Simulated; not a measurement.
A computed series for CuI: pressure series

Consider CuI in the zinc blende structure (space group F-43m, No. 216).

```yaml
crystal:
  lattice:
    - [0.00000, 3.03891, 3.03891]
    - [3.03891, 0.00000, 3.03891]
    - [3.03891, 3.03891, 0.00000]
  atoms:
    - { symbol: I, position: [0.75000, 0.75000, 0.75000] }
    - { symbol: Cu, position: [0.00000, 0.00000, 0.00000] }
```

Cell and atoms are relaxed at each pressure.

Method: PBE, PAW, 420 eV (scalar-relativistic without spin-orbit coupling), earlier PAW set.

Notes on the quantities. hole mass: degenerate bands, along [100].

```
variant                            hole mass    gap character     density  band gap
----------------  --------------------------  ---------------  ----------  --------
base              0.22, 0.75, 0.75 mₑ (at Γ)      direct at Γ  5.63 g/cm³   1.10 eV
pressure −2 GPa   0.22, 0.85, 0.85 mₑ (at Γ)      direct at Γ  5.31 g/cm³   0.96 eV
pressure −1 GPa   0.22, 0.79, 0.79 mₑ (at Γ)      direct at Γ  5.48 g/cm³   1.03 eV
pressure 3 GPa    0.22, 0.65, 0.65 mₑ (at Γ)      direct at Γ  6.01 g/cm³   1.28 eV
pressure 7 GPa    0.22, 0.57, 0.57 mₑ (at Γ)      direct at Γ  6.40 g/cm³   1.47 eV
pressure 15 GPa   0.22, 0.48, 0.48 mₑ (at Γ)      direct at Γ  7.00 g/cm³   1.77 eV
pressure 30 GPa   0.22, 0.37, 0.37 mₑ (at Γ)  indirect, Γ → X  7.82 g/cm³   1.93 eV
pressure 50 GPa   0.22, 0.31, 0.31 mₑ (at Γ)  indirect, Γ → X  8.62 g/cm³   1.63 eV
pressure 75 GPa   0.22, 0.26, 0.26 mₑ (at Γ)  indirect, Γ → X  9.41 g/cm³   1.33 eV
pressure 100 GPa                           –  indirect, Γ → X         ___       ___
```

Problem. What belongs in the blanks?

Solution. 
- pressure 100 GPa, density: 10.05 g/cm³
- pressure 100 GPa, band gap: 1.08 eV

With I present, leaving out spin-orbit coupling can change the band edges. Load acts through the strain it causes; cell and atoms are relaxed under it. Masses are band curvatures over ±0.01 Å⁻¹ around the edge. No phonon test of stability was made. Tetrahedral semiconductors of this kind turn to denser phases somewhere between about 1 and 50 GPa; those were not computed, so compressed cells here can lie past the real transition. The final runs are not spin-polarised.
